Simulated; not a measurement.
A structure of (Si,Ge,Sn) alloy cell Sn8Ge3Si5 (diamond start) off equilibrium:

```yaml
crystal:
  lattice:
    - [-0.33063, 5.21548, 6.20659]
    - [5.68593, -0.04646, 5.93458]
    - [6.41537, 5.69725, -0.76290]
  atoms:
    - { symbol: Ge, position: [0.01024, 0.99741, 0.97845] }
    - { symbol: Si, position: [0.98626, 0.99849, 0.53069] }
    - { symbol: Si, position: [0.02112, 0.47481, 0.03660] }
    - { symbol: Si, position: [0.99317, 0.47055, 0.53772] }
    - { symbol: Sn, position: [0.48063, 0.12965, 0.88501] }
    - { symbol: Ge, position: [0.45791, 0.97674, 0.56313] }
    - { symbol: Sn, position: [0.53359, 0.46623, 0.91817] }
    - { symbol: Sn, position: [0.48455, 0.57605, 0.40543] }
    - { symbol: Sn, position: [0.11553, 0.08891, 0.19296] }
    - { symbol: Si, position: [0.10691, 0.11159, 0.66066] }
    - { symbol: Sn, position: [0.13454, 0.58856, 0.20447] }
    - { symbol: Sn, position: [0.10034, 0.60603, 0.69342] }
    - { symbol: Sn, position: [0.64285, 0.05075, 0.21933] }
    - { symbol: Ge, position: [0.63533, 0.16396, 0.54008] }
    - { symbol: Sn, position: [0.64775, 0.67651, 0.04632] }
    - { symbol: Si, position: [0.64929, 0.62376, 0.58756] }
```

Computed with PBE (plane waves to 420 eV, PAW). Scalar-relativistic, without spin–orbit coupling. Its k-point mesh 4×4×4, Fermi–Dirac width 0.01 eV.

Problem. What forces act on the atoms (eV/Å, in the order given), and what is the pressure?

Solution. 
| atom | Fx | Fy | Fz |
|---|---|---|---|
| Ge1 | 0.678 | 0.383 | -0.476 |
| Si2 | 0.121 | -0.023 | -0.313 |
| Si3 | 0.127 | 0.056 | -0.057 |
| Si4 | 0.430 | -0.074 | -0.144 |
| Sn5 | 0.201 | 0.232 | -0.318 |
| Ge6 | -0.035 | -0.186 | 0.158 |
| Sn7 | 0.400 | 0.448 | -0.295 |
| Sn8 | 0.382 | -0.176 | -0.720 |
| Sn9 | -0.582 | -0.205 | 0.312 |
| Si10 | -0.117 | -0.048 | 0.155 |
| Sn11 | -0.359 | -0.295 | 0.658 |
| Sn12 | -0.530 | 0.297 | 0.469 |
| Sn13 | -0.449 | -0.233 | 0.277 |
| Ge14 | 0.135 | 0.118 | 0.289 |
| Sn15 | -0.065 | -0.397 | 0.067 |
| Si16 | -0.336 | 0.104 | -0.064 |

Pressure: -0.18 GPa.
